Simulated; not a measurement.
Take ZnSiP2 in the chalcopyrite structure (space group I-42d, No. 122) as the base.

ZnSiP2 is taken in the tetragonal space group I-42d (No. 122), the chalcopyrite structure, Pearson symbol tI16. Lattice parameters: a = 5.3529 Å, b = 5.3529 Å, c = 10.4456 Å, α = 90.00°, β = 90.00°, γ = 90.00°. Zn on 4a is surrounded by 4 P at 2.345 Å (tetrahedral). Si on 4b is surrounded by 4 P at 2.255 Å (tetrahedral). P on 8d has 2 Si at 2.255 Å and 2 Zn at 2.345 Å (tetrahedral). (Neighbours: up to the widest gap in distance over summed covalent radii, below 1.35, at either atom; cation-cation and far metal-metal contacts left out.)
(The calculation used a cell of 8 atoms; values per cell refer to that cell.)

Levels (PAW, earlier PAW set): PBEsol (420 eV, no SOC); HSE06 (420 eV, no spin-orbit coupling).

The geometry is relaxed with PBEsol.

```
Quantity           Value
---------------  -------
PBEsol band gap  1.16 eV
```

With HSE06 at the same geometry, the band gap increases by 0.79 eV (1.16 eV → 1.95 eV).

Single points use the geometry relaxed with PBEsol. Stability against distortions was not tested.
